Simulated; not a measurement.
V_S in BeS (F-43m) (start: the S site; 64-site cell, 2×2×2 shifted sampling), charge +2. All values below come from PBE, PAW (plane waves to 420 eV).

```yaml
total_energy_of_the_defect_cell: -31009.7928 eV
total_energy_of_the_perfect_cell: -31902.8957 eV
"μ(S) in S8 molecule in a box, atoms added −1": -902.0501 eV
"Δμ(S), Be-rich": -2.152 eV
valence-band maximum on the cell's zero: 5.156 eV
image_correction_with_alignment: 0.489 eV
fermi_level_above_the_maximum: 2.10 eV
```

**Question.** Work out the formation energy.

**Answer.** E_f = E(defect) − E(perfect) − Σ n μ + q (E_VBM + E_F) + E_corr = 893.103 − (904.203) + (14.513) + (0.489) = 3.90 eV.
